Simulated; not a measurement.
Input and output of a relaxation of the atoms for SiS2 (Ibam, lowered to C2 by moving one atom; 6 atoms in the cell).

Level of theory: LDA (PW92), default PAW files made with PBE (plane waves).

The change in words: one atom moved by 0.15 angstrom; relax: default → atoms; relax.f_tol: default → 0.05 eV/Å. Reference geometry:
```
SiS2
1.0
   -2.86032     4.88590     2.76048
    2.86032    -4.88590     2.76048
    2.86032     4.88590    -2.76048
Si S
2 4
Direct
  0.75000   0.75000   0.00000
  0.25000   0.25000   0.00000
  0.88475   0.79856   0.68331
  0.11525   0.20144   0.31669
  0.61525   0.29856   0.91381
  0.38475   0.70144   0.08619
```

Reference input (self-consistent single point, DFT, LDA (PW92), plane waves, default PAW files made with PBE): basis.ecutwfc = 420 eV; kpoints.mp_grid.grid = 6 6 6; hamiltonian.xc = lda; hamiltonian.pseudopotentials = {kind: paw} (the program's default PAW files); scf.occupations.method = fermi_dirac; scf.occupations.width = 0.01 eV. This run's input differs from it in these lines:

```diff
@@ -6,3 +6,3 @@
   atoms:
-    - { symbol: Si, position_ang: [0.000000, -0.000000, 4.140724] }
+    - { symbol: Si, position_ang: [0.000000, -0.000000, 4.290724] }
     - { symbol: Si, position_ang: [0.000000, 0.000000, 1.380241] }
@@ -25,2 +25,4 @@
     width: 0.01
+relax:
+  f_tol: 0.05
 output:
```

Log, with long lists cut:

```
   [... SCF lines of the steps left out ...]
relax step   1: F+E_penalty+E_count = -4698.83114810 eV  Δ(F+E_penalty+E_count) = +0.000e0 eV  max|allowed force component| = 3.700e0 eV/Å  Δτ_max = 0.0000 Å  (6 SCF iters, dr2 threshold 6.25e-5 eV, accepted)
relax step   2: F+E_penalty+E_count = -4699.06841179 eV  Δ(F+E_penalty+E_count) = -2.373e-1 eV  max|allowed force component| = 8.374e-1 eV/Å  Δτ_max = 0.1022 Å  (5 SCF iters, dr2 threshold 1.00e-4 eV, accepted)
relax step   3: F+E_penalty+E_count = -4699.11474212 eV  Δ(F+E_penalty+E_count) = -4.633e-2 eV  max|allowed force component| = 4.476e-2 eV/Å  Δτ_max = 0.0441 Å  (4 SCF iters, dr2 threshold 4.38e-5 eV, accepted)
relax step   4: F+E_penalty+E_count = -4699.11474291 eV  Δ(F+E_penalty+E_count) = -7.888e-7 eV  max|allowed force component| = 4.435e-2 eV/Å  Δτ_max = 0.0000 Å  (4 SCF iters, accepted)
the relaxation is at rest under the 2 symmetry operations that the run kept from its start: a minimum is not shown …
Stability not checked: this state was not tested for a lower state beside it, because too few of the mixer's solves of this state at the end of the SCF gave a …
Free energy (F): -4699.114743 eV
Internal energy: -4699.114743 eV  (E = F + TS)
E sigma→0 (E₀):  -4699.114743 eV
Fermi energy:    3.683842 eV
--- Forces (eV/Å), atoms counted from 1 ---
  atom   1  Si     0.00000000     0.00000000     0.00660282
  atom   2  Si     0.00000000     0.00000000    -0.03176904
   [... lines left out ...]
    - { symbol: Si, position: [0.25462155308468576, 0.25462155308468576, 0.0] }
    - { symbol: S, position: [0.8876255946946475, 0.8016334205020313, 0.6812222985156458] }
    - { symbol: S, position: [0.12041112198638562, 0.2064032961790017, 0.3187777014843543] }
    - { symbol: S, position: [0.6223401840157016, 0.30467855119785964, 0.9171426208621472] }
    - { symbol: S, position: [0.38753593033571254, 0.7051975631535544, 0.08285737913785289] }
```

The run converged.  The full log also holds: “iter 5 did not close the SCF: its close was put off for the readings that it lacked (scf_convergence_deferred on its scf_iter line)”.

Summary of the result:
- Free energy E − TS (on the zero of these files): -4699.1147 eV
- Top of the valence band (on the code's own zero): 2.31 eV
- Gap on the k-point mesh: 2.75 eV
- Pressure: -0.72 GPa
- Largest force (vector length): 0.065 eV/Å
- Relaxation steps: 4

The starting cell comes from a database of computed structures (which also holds hypothetical and non-ambient phases and stackings), without a prior relaxation at this level. Its lattice was rescaled by up to half a per cent. For this run, on top of that: one atom moved by 0.15 angstrom. The program's pressure includes its estimate of the finite-basis (Pulay) stress.

Cost on one core of a shared machine: roughly 80 s.

Keys are those of the program.
